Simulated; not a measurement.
A structure of (GaN)4/(InN)2 wurtzite (0001) superlattice on GaN off equilibrium:

```xyz
12
Lattice="3.2181 0.0000 0.0000 -1.6091 2.7870 0.0000 0.0000 0.0000 16.6894" Properties=species:S:1:pos:R:3 pbc="T T T"
Ga     0.0000     1.8580     0.0000
N      0.0000     1.8580     1.9716
Ga     1.6091     0.9290     2.6218
N      1.6091     0.9290     4.5935
Ga     0.0000     1.8580     5.2437
N      0.0000     1.8580     7.2153
Ga     1.6091     0.9290     7.8656
N      1.6091     0.9290     9.8372
In     0.0000     1.8580    10.6062
N      0.0000     1.8580    12.9382
In     1.6091     0.9290    13.7072
N      1.6091     0.9290    16.0391
```

These are PBE (plane waves to 420 eV, PAW) values and carry that method's errors. Scalar-relativistic, without spin–orbit coupling. Its k-point mesh 12×12×2, Fermi–Dirac width 0.01 eV.

Task: What forces act on the atoms (eV/Å, in the order given), and what is the pressure?

Result: 
| atom | Fx | Fy | Fz |
|---|---|---|---|
| Ga1 | 0.000 | 0.000 | -0.551 |
| N2 | 0.000 | 0.000 | 0.342 |
| Ga3 | 0.000 | 0.000 | -0.316 |
| N4 | 0.000 | 0.000 | 0.298 |
| Ga5 | 0.000 | 0.000 | -0.297 |
| N6 | 0.000 | 0.000 | 0.299 |
| Ga7 | 0.000 | 0.000 | -0.179 |
| N8 | 0.000 | 0.000 | -1.829 |
| In9 | 0.000 | 0.000 | 2.833 |
| N10 | 0.000 | 0.000 | -2.699 |
| In11 | 0.000 | 0.000 | 2.605 |
| N12 | 0.000 | 0.000 | -0.506 |

Pressure: 11.61 GPa.
